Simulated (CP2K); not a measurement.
CP2K run on a (001) slab of LiCl (cut from a parent of space group no. 225; 4 atoms in the cell): self-consistent single point.

Method: CP2K 2026.2 with PBEsol, GPW, DZVP-MOLOPT-SR-GTH basis, GTH-PBE potentials (GTH_POTENTIALS).

The change in words: vacuum of 4 angstrom (first run: 14 Å). Reference geometry:
```xyz
4
Lattice="3.6454 0.0000 0.0000 -3.6454 3.6454 0.0000 0.0000 0.0000 16.5777" Properties=species:S:1:pos:R:3 pbc="T T T"
Cl    -1.8227     1.8227     9.5777
Cl     0.0000     0.0000     7.0000
Li     0.0000     0.0000     9.5777
Li    -1.8227     1.8227     7.0000
```

Reference input (self-consistent single point, DFT PBEsol, GPW, DZVP-MOLOPT-SR-GTH basis, GTH-PBE potentials (GTH_POTENTIALS)): CUTOFF = 400 Ry; REL_CUTOFF = 50 Ry; SMEAR/METHOD = FERMI_DIRAC; ELECTRONIC_TEMPERATURE = 580.23 K; KPOINTS/SCHEME = MONKHORST-PACK 4 4 1; GAMMA_CENTERED = T; XC_FUNCTIONAL = PBE:PBESOL; Cl/BASIS_SET = DZVP-MOLOPT-SR-GTH-q7; Cl/POTENTIAL = GTH-PBE-q7; Li/BASIS_SET = DZVP-MOLOPT-SR-GTH-q3; Li/POTENTIAL = GTH-PBE-q3; METHOD = GPW. This run's input differs from it in these lines:

```diff
@@ -69,3 +69,3 @@
       B -3.64543200 3.64543200 0.00000000
-      C 0.00000000 0.00000000 16.57769300
+      C 0.00000000 0.00000000 6.57769900
       PERIODIC XYZ
@@ -74,6 +74,6 @@
       SCALED
-      Cl       0.00000000     0.50000000     0.57774600
-      Cl       0.00000000     0.00000000     0.42225400
-      Li       0.00000000     0.00000000     0.57774600
-      Li       0.00000000     0.50000000     0.42225400
+      Cl       0.00000000     0.50000000     0.69594200
+      Cl       0.00000000     0.00000000     0.30405800
+      Li       0.00000000     0.00000000     0.69594200
+      Li       0.00000000     0.50000000     0.30405800
     &END COORD
```

Output, abridged:

```
 SCF WAVEFUNCTION OPTIMIZATION

  Step     Update method      Time    Convergence         Total energy    Change
     1 NoMix/Diag. 0.30E+00      -     1.91452047       -44.8928716881 -4.49E+01
     2 Broy./Diag. 0.30E+00      -     0.01271612       -44.2743166832  6.19E-01
     3 Broy./Diag. 0.30E+00      -     0.04937544       -44.6015396588 -3.27E-01
     4 Broy./Diag. 0.30E+00      -     0.00313442       -44.9567041869 -3.55E-01
     5 Broy./Diag. 0.30E+00      -     0.00261683       -44.9468144381  9.89E-03
     6 Broy./Diag. 0.30E+00      -     0.00287537       -44.9229670797  2.38E-02
   [... 8 lines left out ...]
    15 Broy./Diag. 0.30E+00      -     0.00000678       -44.9380310026 -1.79E-04
    16 Broy./Diag. 0.30E+00      -     0.00000551       -44.9380686037 -3.76E-05
    17 Broy./Diag. 0.30E+00      -     0.00000125       -44.9380552629  1.33E-05
    18 Broy./Diag. 0.30E+00      -     0.00000091       -44.9380466978  8.57E-06
  *** SCF run converged in    18 steps ***

  Overlap energy of the core charge distribution:               0.00000000000000
  Self energy of the core charge distribution:                -80.12180122455638
  Core Hamiltonian energy:                                     16.08691492676073
  Hartree energy:                                              28.45559775853564
  Exchange-correlation energy:                                 -9.35875815857831
  Electronic entropic energy:                                  -0.00000000000000
  Fermi energy:                                                 0.02710427116791

  Total energy:                                               -44.93804669783832
  Total energy (extrapolated to T->0):                        -44.93804669783832

                     Mulliken Population Analysis

   [... lines left out ...]

 STRESS| Analytical stress tensor [bar]
 STRESS|                        x                   y                   z
 STRESS|      x       -2.50967456191E+04  -1.26709437800E+01  -5.66599179432E-10
 STRESS|      y       -1.26709437800E+01  -2.51081914416E+04   4.54930297624E-10
 STRESS|      z       -5.66599179432E-10   4.54930297624E-10  -2.64023478011E+04
 STRESS| 1/3 Trace                                            -2.55357616206E+04
```

The run converged in 18 iterations. Against the reference run the free energy goes down by 30.0 meV/atom, the largest force goes from 0.350 to 0.243 eV/Å and the gap on the mesh goes from 5.591 to 5.125 eV.

The starting cell has typed, rounded lattice constants, without a prior relaxation at this level. The slab is cut from that crystal, and its faces are unrelaxed. Its lattice was rescaled by up to half a per cent. Spin polarisation is off, though cut faces can carry moments; a gap of a slab can lie between surface states. Values carry the incompleteness of an atom-centred basis. The potentials were made for another functional than the one used.
